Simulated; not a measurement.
Consider this model of molten Si₂₆O₃₆C₈. The frame is taken from the liquid, at a set temperature of 3300 K (mean kinetic temperature of the stretch 3094 K), run with the CHGNet potential and a short-range wall. O atoms were pushed apart under 1.9 Å during the dynamics, to hinder bonds among them. The volume is set by the preparation, not predicted. It is a model cell: composition and starting density were chosen by hand, and all elements were melted together. Levels lie close to the Fermi energy in this frame, and no moments were tried. The stretch lasted under a few ps.

```yaml
crystal:
  lattice:
    - [10.26784, 0.00000, 0.00000]
    - [0.00000, 10.26784, 0.00000]
    - [0.00000, 0.00000, 10.26784]
  atoms:
    - { symbol: Si, position: [0.59309, 0.83757, 0.85263] }
    - { symbol: Si, position: [0.78648, 0.00958, 0.71212] }
    - { symbol: Si, position: [0.71880, 0.22267, 0.60273] }
    - { symbol: Si, position: [0.26365, 0.67492, 0.71489] }
    - { symbol: Si, position: [0.81288, 0.02396, 0.00009] }
    - { symbol: Si, position: [0.82507, 0.58647, 0.49173] }
    - { symbol: Si, position: [0.44155, 0.77185, 0.57407] }
    - { symbol: Si, position: [0.57510, 0.49094, 0.88705] }
    - { symbol: Si, position: [0.13115, 0.17427, 0.61408] }
    - { symbol: Si, position: [0.30989, 0.61488, 0.93343] }
    - { symbol: Si, position: [0.09491, 0.29651, 0.90851] }
    - { symbol: Si, position: [0.66004, 0.09857, 0.32526] }
    - { symbol: Si, position: [0.06622, 0.01486, 0.96133] }
    - { symbol: Si, position: [0.99068, 0.66112, 0.09630] }
    - { symbol: Si, position: [0.44983, 0.07657, 0.23764] }
    - { symbol: Si, position: [0.18614, 0.04553, 0.31409] }
    - { symbol: Si, position: [0.92897, 0.43194, 0.26008] }
    - { symbol: Si, position: [0.26139, 0.24302, 0.07537] }
    - { symbol: Si, position: [0.03686, 0.88773, 0.62784] }
    - { symbol: Si, position: [0.71960, 0.76107, 0.13902] }
    - { symbol: Si, position: [0.46821, 0.59625, 0.40181] }
    - { symbol: Si, position: [0.37566, 0.03064, 0.94223] }
    - { symbol: Si, position: [0.00933, 0.11507, 0.35224] }
    - { symbol: Si, position: [0.42740, 0.38098, 0.17801] }
    - { symbol: Si, position: [0.43687, 0.77595, 0.16116] }
    - { symbol: Si, position: [0.80594, 0.30549, 0.02607] }
    - { symbol: O, position: [0.17651, 0.76698, 0.62898] }
    - { symbol: O, position: [0.64133, 0.12039, 0.52215] }
    - { symbol: O, position: [0.45359, 0.69856, 0.27993] }
    - { symbol: O, position: [0.39486, 0.02031, 0.56726] }
    - { symbol: O, position: [0.11463, 0.16719, 0.04392] }
    - { symbol: O, position: [0.41337, 0.94614, 0.09038] }
    - { symbol: O, position: [0.05199, 0.49007, 0.19116] }
    - { symbol: O, position: [0.82001, 0.05794, 0.34873] }
    - { symbol: O, position: [0.32496, 0.12499, 0.34077] }
    - { symbol: O, position: [0.24155, 0.97097, 0.90002] }
    - { symbol: O, position: [0.48488, 0.95344, 0.85929] }
    - { symbol: O, position: [0.93014, 0.29843, 0.93384] }
    - { symbol: O, position: [0.06615, 0.93839, 0.10143] }
    - { symbol: O, position: [0.86759, 0.71961, 0.72889] }
    - { symbol: O, position: [0.98829, 0.01791, 0.68049] }
    - { symbol: O, position: [0.78727, 0.82644, 0.34305] }
    - { symbol: O, position: [0.17848, 0.63720, 0.85050] }
    - { symbol: O, position: [0.66900, 0.37977, 0.98797] }
    - { symbol: O, position: [0.41303, 0.42044, 0.35165] }
    - { symbol: O, position: [0.08115, 0.25192, 0.74458] }
    - { symbol: O, position: [0.54370, 0.95643, 0.30119] }
    - { symbol: O, position: [0.61016, 0.24484, 0.74383] }
    - { symbol: O, position: [0.38281, 0.59651, 0.68261] }
    - { symbol: O, position: [0.86574, 0.33928, 0.15119] }
    - { symbol: O, position: [0.83565, 0.46037, 0.37828] }
    - { symbol: O, position: [0.29084, 0.75131, 0.05878] }
    - { symbol: O, position: [0.01053, 0.21683, 0.48955] }
    - { symbol: O, position: [0.62713, 0.64470, 0.87181] }
    - { symbol: O, position: [0.25262, 0.57157, 0.45725] }
    - { symbol: O, position: [0.89369, 0.75324, 0.16499] }
    - { symbol: O, position: [0.46498, 0.47852, 0.01635] }
    - { symbol: O, position: [0.58089, 0.78950, 0.66820] }
    - { symbol: O, position: [0.67770, 0.11181, 0.00724] }
    - { symbol: O, position: [0.51658, 0.22986, 0.16849] }
    - { symbol: O, position: [0.74836, 0.90277, 0.05967] }
    - { symbol: O, position: [0.54722, 0.45317, 0.56289] }
    - { symbol: C, position: [0.82031, 0.60017, 0.71125] }
    - { symbol: C, position: [0.38416, 0.20969, 0.92889] }
    - { symbol: C, position: [0.62667, 0.52443, 0.50675] }
    - { symbol: C, position: [0.79221, 0.78294, 0.44491] }
    - { symbol: C, position: [0.42506, 0.30611, 0.85209] }
    - { symbol: C, position: [0.23657, 0.45909, 0.50924] }
    - { symbol: C, position: [0.41128, 0.08077, 0.66120] }
    - { symbol: C, position: [0.49871, 0.26108, 0.74778] }
```

Computed with PBE, scalar-relativistic without spin-orbit coupling (plane waves to 420 eV, PAW). Sampling: the zone centre alone; Fermi-Dirac width 0.1 eV; no spin polarisation. One k-point is coarse where levels lie close to the Fermi energy, as here: forces can move by some tenths of an eV/Å on a denser mesh.

Question: What static pressure (without the ions' kinetic part) does the frame have on this sampling and cutoff?

Answer: 1.03 GPa

Question: Give the DFT forces beside those of the CHGNet potential, and the mean absolute difference of the components.

Answer: 
```json
[
 {"atom": "Si1", "Fx": "1.13", "Fy": "-1.92", "Fz": "-3.02", "Fx CHGNet": "0.62", "Fy CHGNet": "-2.38", "Fz CHGNet": "-2.72"},
 {"atom": "Si2", "Fx": "0.90", "Fy": "0.12", "Fz": "0.86", "Fx CHGNet": "1.07", "Fy CHGNet": "0.11", "Fz CHGNet": "-0.04"},
 {"atom": "Si3", "Fx": "2.27", "Fy": "0.91", "Fz": "1.24", "Fx CHGNet": "1.15", "Fy CHGNet": "0.47", "Fz CHGNet": "1.09"},
 {"atom": "Si4", "Fx": "-3.57", "Fy": "1.80", "Fz": "1.83", "Fx CHGNet": "-4.06", "Fy CHGNet": "1.91", "Fz CHGNet": "2.32"},
 {"atom": "Si5", "Fx": "-0.74", "Fy": "2.74", "Fz": "-2.56", "Fx CHGNet": "-1.17", "Fy CHGNet": "3.12", "Fz CHGNet": "-1.10"},
 {"atom": "Si6", "Fx": "-1.06", "Fy": "-0.76", "Fz": "1.67", "Fx CHGNet": "-1.81", "Fy CHGNet": "-0.46", "Fz CHGNet": "1.13"},
 {"atom": "Si7", "Fx": "2.67", "Fy": "-0.69", "Fz": "1.59", "Fx CHGNet": "2.58", "Fy CHGNet": "-1.56", "Fz CHGNet": "1.53"},
 {"atom": "Si8", "Fx": "0.18", "Fy": "-0.64", "Fz": "2.67", "Fx CHGNet": "0.70", "Fy CHGNet": "-0.48", "Fz CHGNet": "3.08"},
 {"atom": "Si9", "Fx": "-1.36", "Fy": "0.13", "Fz": "-0.97", "Fx CHGNet": "-1.87", "Fy CHGNet": "0.48", "Fz CHGNet": "-0.42"},
 {"atom": "Si10", "Fx": "1.58", "Fy": "1.92", "Fz": "3.93", "Fx CHGNet": "1.06", "Fy CHGNet": "1.74", "Fz CHGNet": "3.77"},
 {"atom": "Si11", "Fx": "-1.06", "Fy": "0.39", "Fz": "-1.04", "Fx CHGNet": "-1.38", "Fy CHGNet": "0.27", "Fz CHGNet": "-0.81"},
 {"atom": "Si12", "Fx": "2.81", "Fy": "-0.77", "Fz": "3.25", "Fx CHGNet": "2.95", "Fy CHGNet": "-1.15", "Fz CHGNet": "2.40"},
 {"atom": "Si13", "Fx": "2.83", "Fy": "-1.33", "Fz": "2.39", "Fx CHGNet": "3.10", "Fy CHGNet": "-1.67", "Fz CHGNet": "1.80"},
 {"atom": "Si14", "Fx": "2.68", "Fy": "-1.04", "Fz": "-1.75", "Fx CHGNet": "2.45", "Fy CHGNet": "-2.00", "Fz CHGNet": "-1.00"},
 {"atom": "Si15", "Fx": "-0.44", "Fy": "0.96", "Fz": "-1.53", "Fx CHGNet": "0.26", "Fy CHGNet": "0.44", "Fz CHGNet": "-0.73"},
 {"atom": "Si16", "Fx": "5.02", "Fy": "-3.36", "Fz": "-2.20", "Fx CHGNet": "2.72", "Fy CHGNet": "-1.91", "Fz CHGNet": "-1.00"},
 {"atom": "Si17", "Fx": "0.74", "Fy": "-1.45", "Fz": "-0.26", "Fx CHGNet": "0.47", "Fy CHGNet": "-1.17", "Fz CHGNet": "-0.51"},
 {"atom": "Si18", "Fx": "0.73", "Fy": "1.10", "Fz": "-0.48", "Fx CHGNet": "0.66", "Fy CHGNet": "0.55", "Fz CHGNet": "-1.02"},
 {"atom": "Si19", "Fx": "1.28", "Fy": "-4.75", "Fz": "-3.54", "Fx CHGNet": "2.10", "Fy CHGNet": "-5.17", "Fz CHGNet": "-1.89"},
 {"atom": "Si20", "Fx": "0.86", "Fy": "0.98", "Fz": "-0.48", "Fx CHGNet": "2.02", "Fy CHGNet": "0.84", "Fz CHGNet": "-0.59"},
 {"atom": "Si21", "Fx": "0.38", "Fy": "-2.31", "Fz": "0.82", "Fx CHGNet": "-0.63", "Fy CHGNet": "-2.44", "Fz CHGNet": "0.75"},
 {"atom": "Si22", "Fx": "0.88", "Fy": "-0.62", "Fz": "0.34", "Fx CHGNet": "0.85", "Fy CHGNet": "-1.09", "Fz CHGNet": "1.04"},
 {"atom": "Si23", "Fx": "-8.54", "Fy": "3.34", "Fz": "2.90", "Fx CHGNet": "-6.71", "Fy CHGNet": "1.54", "Fz CHGNet": "1.57"},
 {"atom": "Si24", "Fx": "0.15", "Fy": "-1.46", "Fz": "0.43", "Fx CHGNet": "0.24", "Fy CHGNet": "-0.26", "Fz CHGNet": "0.91"},
 {"atom": "Si25", "Fx": "-1.97", "Fy": "4.87", "Fz": "-9.83", "Fx CHGNet": "-2.89", "Fy CHGNet": "4.18", "Fz CHGNet": "-9.20"},
 {"atom": "Si26", "Fx": "-5.69", "Fy": "-2.28", "Fz": "-7.37", "Fx CHGNet": "-5.80", "Fy CHGNet": "-2.28", "Fz CHGNet": "-6.58"},
 {"atom": "O27", "Fx": "-1.74", "Fy": "1.93", "Fz": "-0.27", "Fx CHGNet": "-1.70", "Fy CHGNet": "1.68", "Fz CHGNet": "-0.44"},
 {"atom": "O28", "Fx": "-1.55", "Fy": "-1.51", "Fz": "-3.17", "Fx CHGNet": "-1.28", "Fy CHGNet": "-1.04", "Fz CHGNet": "-2.43"},
 {"atom": "O29", "Fx": "-0.26", "Fy": "-3.82", "Fz": "5.01", "Fx CHGNet": "-0.12", "Fy CHGNet": "-2.98", "Fz CHGNet": "4.57"},
 {"atom": "O30", "Fx": "0.52", "Fy": "0.67", "Fz": "1.18", "Fx CHGNet": "0.29", "Fy CHGNet": "0.87", "Fz CHGNet": "0.87"},
 {"atom": "O31", "Fx": "-0.78", "Fy": "0.20", "Fz": "-2.07", "Fx CHGNet": "0.33", "Fy CHGNet": "1.05", "Fz CHGNet": "-1.20"},
 {"atom": "O32", "Fx": "0.45", "Fy": "3.37", "Fz": "2.87", "Fx CHGNet": "0.68", "Fy CHGNet": "2.81", "Fz CHGNet": "2.25"},
 {"atom": "O33", "Fx": "-0.08", "Fy": "1.72", "Fz": "0.66", "Fx CHGNet": "0.28", "Fy CHGNet": "2.83", "Fz CHGNet": "-0.23"},
 {"atom": "O34", "Fx": "1.87", "Fy": "1.43", "Fz": "-0.86", "Fx CHGNet": "0.70", "Fy CHGNet": "2.01", "Fz CHGNet": "-0.80"},
 {"atom": "O35", "Fx": "1.54", "Fy": "-0.42", "Fz": "-0.76", "Fx CHGNet": "1.26", "Fy CHGNet": "-0.94", "Fz CHGNet": "-1.44"},
 {"atom": "O36", "Fx": "-3.83", "Fy": "0.51", "Fz": "-0.38", "Fx CHGNet": "-3.70", "Fy CHGNet": "0.73", "Fz CHGNet": "-0.46"},
 {"atom": "O37", "Fx": "0.73", "Fy": "-0.81", "Fz": "-0.99", "Fx CHGNet": "0.74", "Fy CHGNet": "-0.45", "Fz CHGNet": "-0.59"},
 {"atom": "O38", "Fx": "0.50", "Fy": "0.12", "Fz": "-1.41", "Fx CHGNet": "0.89", "Fy CHGNet": "0.04", "Fz CHGNet": "-1.45"},
 {"atom": "O39", "Fx": "-0.48", "Fy": "0.07", "Fz": "-0.34", "Fx CHGNet": "-0.34", "Fy CHGNet": "0.50", "Fz CHGNet": "-0.62"},
 {"atom": "O40", "Fx": "-2.52", "Fy": "-7.10", "Fz": "-0.48", "Fx CHGNet": "-2.17", "Fy CHGNet": "-6.24", "Fz CHGNet": "-0.72"},
 {"atom": "O41", "Fx": "-1.92", "Fy": "2.87", "Fz": "2.37", "Fx CHGNet": "-1.83", "Fy CHGNet": "3.91", "Fz CHGNet": "1.42"},
 {"atom": "O42", "Fx": "-1.21", "Fy": "1.27", "Fz": "-2.32", "Fx CHGNet": "-0.67", "Fy CHGNet": "0.58", "Fz CHGNet": "-1.56"},
 {"atom": "O43", "Fx": "-1.27", "Fy": "0.08", "Fz": "-1.54", "Fx CHGNet": "-0.84", "Fy CHGNet": "0.10", "Fz CHGNet": "-1.53"},
 {"atom": "O44", "Fx": "2.00", "Fy": "0.83", "Fz": "-1.06", "Fx CHGNet": "1.60", "Fy CHGNet": "1.23", "Fz CHGNet": "-1.25"},
 {"atom": "O45", "Fx": "1.68", "Fy": "2.34", "Fz": "-3.31", "Fx CHGNet": "1.64", "Fy CHGNet": "1.76", "Fz CHGNet": "-3.42"},
 {"atom": "O46", "Fx": "0.62", "Fy": "0.72", "Fz": "1.76", "Fx CHGNet": "0.64", "Fy CHGNet": "-0.04", "Fz CHGNet": "0.94"},
 {"atom": "O47", "Fx": "-0.01", "Fy": "1.44", "Fz": "0.02", "Fx CHGNet": "0.26", "Fy CHGNet": "2.55", "Fz CHGNet": "0.16"},
 {"atom": "O48", "Fx": "6.81", "Fy": "-0.77", "Fz": "-1.06", "Fx CHGNet": "7.93", "Fy CHGNet": "-0.95", "Fz CHGNet": "-1.19"},
 {"atom": "O49", "Fx": "2.87", "Fy": "-1.69", "Fz": "-1.53", "Fx CHGNet": "3.48", "Fy CHGNet": "-0.88", "Fz CHGNet": "-1.53"},
 {"atom": "O50", "Fx": "1.14", "Fy": "1.15", "Fz": "7.24", "Fx CHGNet": "1.26", "Fy CHGNet": "1.01", "Fz CHGNet": "6.88"},
 {"atom": "O51", "Fx": "-0.02", "Fy": "0.29", "Fz": "-0.24", "Fx CHGNet": "-0.13", "Fy CHGNet": "1.14", "Fz CHGNet": "0.80"},
 {"atom": "O52", "Fx": "2.34", "Fy": "-3.30", "Fz": "0.64", "Fx CHGNet": "2.63", "Fy CHGNet": "-3.53", "Fz CHGNet": "0.48"},
 {"atom": "O53", "Fx": "0.91", "Fy": "-1.15", "Fz": "-0.41", "Fx CHGNet": "1.26", "Fy CHGNet": "-1.32", "Fz CHGNet": "-0.07"},
 {"atom": "O54", "Fx": "-0.63", "Fy": "-0.45", "Fz": "0.49", "Fx CHGNet": "-1.16", "Fy CHGNet": "-0.36", "Fz CHGNet": "0.78"},
 {"atom": "O55", "Fx": "-1.61", "Fy": "-7.15", "Fz": "3.05", "Fx CHGNet": "-1.16", "Fy CHGNet": "-5.25", "Fz CHGNet": "2.34"},
 {"atom": "O56", "Fx": "-1.54", "Fy": "-0.81", "Fz": "0.62", "Fx CHGNet": "-2.36", "Fy CHGNet": "-0.57", "Fz CHGNet": "0.87"},
 {"atom": "O57", "Fx": "-1.63", "Fy": "0.50", "Fz": "3.21", "Fx CHGNet": "-0.67", "Fy CHGNet": "0.73", "Fz CHGNet": "1.51"},
 {"atom": "O58", "Fx": "-2.02", "Fy": "0.72", "Fz": "0.36", "Fx CHGNet": "-1.72", "Fy CHGNet": "0.98", "Fz CHGNet": "0.18"},
 {"atom": "O59", "Fx": "3.26", "Fy": "2.52", "Fz": "0.20", "Fx CHGNet": "3.51", "Fy CHGNet": "1.96", "Fz CHGNet": "-0.45"},
 {"atom": "O60", "Fx": "-2.36", "Fy": "0.15", "Fz": "1.06", "Fx CHGNet": "-2.00", "Fy CHGNet": "-0.76", "Fz CHGNet": "1.59"},
 {"atom": "O61", "Fx": "-1.12", "Fy": "-4.48", "Fz": "2.32", "Fx CHGNet": "-1.53", "Fy CHGNet": "-4.70", "Fz CHGNet": "2.12"},
 {"atom": "O62", "Fx": "2.50", "Fy": "0.16", "Fz": "0.23", "Fx CHGNet": "2.78", "Fy CHGNet": "1.01", "Fz CHGNet": "-0.55"},
 {"atom": "C63", "Fx": "3.15", "Fy": "7.13", "Fz": "0.18", "Fx CHGNet": "2.83", "Fy CHGNet": "6.25", "Fz CHGNet": "-0.41"},
 {"atom": "C64", "Fx": "-2.24", "Fy": "-0.43", "Fz": "1.96", "Fx CHGNet": "-1.65", "Fy CHGNet": "-0.39", "Fz CHGNet": "1.59"},
 {"atom": "C65", "Fx": "-1.55", "Fy": "0.49", "Fz": "-0.55", "Fx CHGNet": "-1.41", "Fy CHGNet": "-0.93", "Fz CHGNet": "0.73"},
 {"atom": "C66", "Fx": "0.12", "Fy": "-1.62", "Fz": "3.69", "Fx CHGNet": "0.11", "Fy CHGNet": "-2.00", "Fz CHGNet": "2.43"},
 {"atom": "C67", "Fx": "0.89", "Fy": "-0.65", "Fz": "-1.43", "Fx CHGNet": "0.45", "Fy CHGNet": "-0.62", "Fz CHGNet": "-1.28"},
 {"atom": "C68", "Fx": "0.62", "Fy": "6.89", "Fz": "-3.36", "Fx CHGNet": "0.59", "Fy CHGNet": "5.41", "Fz CHGNet": "-2.75"},
 {"atom": "C69", "Fx": "-0.69", "Fy": "-0.34", "Fz": "-1.12", "Fx CHGNet": "-0.51", "Fy CHGNet": "0.03", "Fz CHGNet": "-0.70"},
 {"atom": "C70", "Fx": "-6.12", "Fy": "1.05", "Fz": "0.64", "Fx CHGNet": "-7.85", "Fy CHGNet": "1.13", "Fz CHGNet": "0.75"}
]
```
(forces in eV/Å)
Mean absolute difference 0.505 eV/Å against an r.m.s. DFT component of 2.46 eV/Å.
